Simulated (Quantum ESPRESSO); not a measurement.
Troubleshooting Quantum ESPRESSO: a failed run on Y2Cu2O5 (Pna2_1, 36 atoms in the cell). The aim is a self-consistent single point with DFT, PBEsol, plane waves, GBRV 1.5 ultrasoft (PBESOL) pseudopotentials.

This input was run:

```fortran
&control
 calculation = 'scf'
 prefix = 'pwscf'
 outdir = './tmp'
 pseudo_dir = './'
 verbosity = 'high'
 tprnfor = .true.
 tstress = .true.
/
&system
 ibrav = 8
 A = 10.855378000
 B = 3.513217000
 C = 12.523100000
 nat = 36
 ntyp = 3
 ecutwfc = 50
 ecutrho = 400
 occupations = 'smearing'
 smearing = 'fermi-dirac'
 degauss = 0.0073499
/
&electrons
 conv_thr = 1.0e-11
 mixing_beta = 0.7
/
ATOMIC_SPECIES
Y     88.9058  y_pbesol_v1.4.uspp.F.UPF
Cu    63.5460  cu_pbesol_v1.2.uspp.F.UPF
O     15.9990  o_pbesol_v1.2.uspp.F.UPF
ATOMIC_POSITIONS angstrom
Y     2.243806633    0.811553127    0.000000000
Y     8.611571367    2.701663873    6.261550000
Y     3.183882367    2.568161627    6.261550000
Y     7.671495633    0.945055373    0.000000000
Y     0.440728347    0.815066344    4.125109140
Y    10.414649653    2.698150656   10.386659140
Y     4.986960653    2.571674844   10.386659140
Y     5.868417347    0.941542156    4.125109140
Cu   10.756594060    2.304670352    1.406344130
Cu    0.098783940    1.208546648    7.667894130
Cu    5.526472940    0.548061852    7.667894130
Cu    5.328905060    2.965155148    1.406344130
Cu    2.824569356    2.367908258    2.693718810
Cu    8.030808644    1.145308742    8.955268810
Cu    2.603119644    0.611299758    8.955268810
Cu    8.252258356    2.901917242    2.693718810
O     1.911632066    2.540055891    4.366804970
O     8.943745934    0.973161109   10.628354970
O     3.516056934    0.783447391   10.628354970
O     7.339321066    2.729769609    4.366804970
O     3.541024304    2.575188061    0.832786150
O     7.314353696    0.938028939    7.094336150
O     1.886664696    0.818579561    7.094336150
O     8.968713304    2.694637439    0.832786150
O     1.335211494    1.103150138    2.066311500
O     9.520166506    2.410066862    8.327861500
O     4.092477506    2.859758638    8.327861500
O     6.762900494    0.653458362    2.066311500
O     4.678667918    2.743822477    3.293575300
O     6.176710082    0.769394523    9.555125300
O     0.749021082    0.987213977    9.555125300
O    10.106356918    2.526003023    3.293575300
O     4.603765810    0.829119212    5.885857000
O     6.251612190    2.684097788   12.147407000
O     0.823923190    2.585727712   12.147407000
O    10.031454810    0.927489288    5.885857000
K_POINTS automatic
1 3 1  0 0 0
CELL_PARAMETERS angstrom
   10.85537800     0.00000000     0.00000000
    0.00000000     3.51321700     0.00000000
    0.00000000     0.00000000    12.52310000
```

The program printed (abridged):

```
 %%%%%%%%%%%%%%%%%%%%%%%%%%%%%%%%%%%%%%%%%%%%%%%%%%%%%%%%%%%%%%%%%%%%%%%%%%%%%%
     Error in routine cell_base_init (2):
     redundant data for cell parameters
 %%%%%%%%%%%%%%%%%%%%%%%%%%%%%%%%%%%%%%%%%%%%%%%%%%%%%%%%%%%%%%%%%%%%%%%%%%%%%%

     stopping ...
```

Problem. From the messages shown, name the fault and mend the input.

Solution. The fault is the cell or its scale given twice. The lattice is set both by ibrav with A, B and C and by CELL_PARAMETERS; the program refuses this even though the two agree here. To fix it, keep one definition. The program stopped before any SCF iteration.

An input that runs soundly differs in these lines (not the only fix; some lines may just follow from the change or write a value another way):
```diff
-CELL_PARAMETERS angstrom
-   10.85537800     0.00000000     0.00000000
-    0.00000000     3.51321700     0.00000000
-    0.00000000     0.00000000    12.52310000
```

With that input, the run converged in 21 iterations: free energy E − TS -62814.9908 eV; pressure -4.29 GPa; largest force (vector length) 0.811 eV/Å (DFT, PBEsol, plane waves, GBRV 1.5 ultrasoft (PBESOL) pseudopotentials).

On the sound input: the starting cell comes from a database of published, mostly measured structures (it also holds non-ambient and calculated ones), without a prior relaxation at this level. Its lattice was rescaled by a random factor within 2.5 % of one. Spin polarisation is off, so a magnetic state, if there is one, cannot be reached. With a pressure of about -4 GPa the cell is away from its equilibrium volume at this level.
